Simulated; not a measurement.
Consider SnS2 in the CdI2 type structure (space group P-3m1, No. 164; a = 3.669 Å, c = 5.806 Å; layered, stacked along the Cartesian z axis).

(Cell as relaxed with PBE-D3(BJ).)

Levels (PAW): PBE-D3(BJ) (420 eV, scalar-relativistic without spin-orbit coupling); r2SCAN+rVV10 (500 eV, spin-orbit coupling left out).

Each level relaxes its own structure.

```csv
base,PBE-D3(BJ),r2SCAN+rVV10
volume per atom,22.57 Å³,23.07 Å³
lattice parameter a,6.934 bohr,6.918 bohr
band gap,1.23 eV,1.73 eV
```

One thing is altered: electrons 3.0×10^21 cm⁻³, on a uniform background at fixed cell.

```json
[
 {"quantity": "Fermi level relative to the doped band's edge (positive inside the band; to 0.05 eV)", "PBE-D3(BJ)": "+0.45 eV", "r2SCAN+rVV10": "+0.40 eV"},
 {"quantity": "largest internal atomic displacement", "PBE-D3(BJ)": "0.017 Å", "r2SCAN+rVV10": "0.015 Å"}
]
```

The two differ in detail. Neither level is exact; r2SCAN+rVV10 is the comparison here, not a measurement.

Carriers are added with a uniform compensating background; total energy and stress of such cells depend on the potential's zero and are not compared; many-body gap narrowing is missing at this level. Semilocal Kohn–Sham gaps tend to fall short of experiment. No phonon test of stability was made.
